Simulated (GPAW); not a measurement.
Variants of one calculation on SrScO3 (Pm-3m, 5 atoms in the cell)

```
SrScO3
1.0
    4.22811     0.00000     0.00000
    0.00000     4.22811     0.00000
    0.00000     0.00000     4.22811
Sr Sc O
1 1 3
Direct
  0.00000   0.00000   0.00000
  0.50000   0.50000   0.50000
  0.50000   0.50000   0.00000
  0.00000   0.50000   0.50000
  0.50000   0.00000   0.50000
```

Base run A: PBEsol, GPAW PAW datasets PBEsol (made by gpaw-setup) run with GPAW 25.7.0, self-consistent single point without spin polarization.

Its settings: mode = pw; ecut = 950 eV; xc = PBEsol; kpts = 5 5 5; mesh shift (steps) = 0 0 0; occupations.name = methfessel-paxton; occupations.width = 0.136 eV; occupations.order = 1; nbands = -9; symmetry.symmorphic = false; symmetry.tolerance = 0.0005; maxiter = 150.

The starting cell comes from a database of computed structures (which also holds hypothetical and non-ambient phases and stackings), without a prior relaxation at this level. Its lattice was rescaled by a random factor within 2.5 % of one.

ΔF is the free energy per atom less that of run A. A dash stands where there is no value to compare (another energy zero or no entropy term, no result, no spin, no clean gap, or a mesh too coarse for one). Absolute energies have different zeros for different potentials, functionals, Hubbard and dispersion terms and are not compared across them.

Run A gave: k-points 10.

Runs:
- B: kpts: 5 5 5 → 4 4 4
- C: dispersion: default → d4 [PBEsol-D4]
- D: occupations.width: 0.136 eV → 0.8 eV
- E: kpts: 5 5 5 → 3 3 3; kpts_shift: 0 0 0 → 0.5 0.5 0.5
- F: symmetry.symmorphic: false → default; symmetry.tolerance: 0.0005 → default; symmetry: default → off
- G: kpts: 5 5 5 → 4 4 4; occupations.width: 0.136 eV → 0.03 eV
- H: mixer.beta: default → 0.05; mixer.weight: default → 100
- I: eigensolver: default → {name: davidson, niter: 5}
- J: mode: pw → lcao; ecut: 950 eV → default; nbands: -9 → default; h: default → 0.18 Å; basis: default → sz(dzp) [PBEsol, LCAO sz(dzp)]

**Question.** What does run D change against A?

**Answer.** The free energy falls by 6.8 meV/atom on this 5 × 5 × 5 mesh. Changing the mesh alone (run B) shifts it by a similar amount, so this isn't a converged effect of the smearing.

```json
[
 {"run": "A", "ΔF (meV/atom)": "0.00", "k-points": "10"},
 {"run": "B", "ΔF (meV/atom)": "9.3", "k-points": "10"},
 {"run": "C", "ΔF (meV/atom)": "–", "k-points": "10"},
 {"run": "D", "ΔF (meV/atom)": "-6.8", "k-points": "10"},
 {"run": "E", "ΔF (meV/atom)": "3.0", "k-points": "4"},
 {"run": "F", "ΔF (meV/atom)": "0.00", "k-points": "125"},
 {"run": "G", "ΔF (meV/atom)": "10.1", "k-points": "10"},
 {"run": "H", "ΔF (meV/atom)": "0.00", "k-points": "10"},
 {"run": "I", "ΔF (meV/atom)": "0.00", "k-points": "10"},
 {"run": "J", "ΔF (meV/atom)": "725.0", "k-points": "10"}
]
```
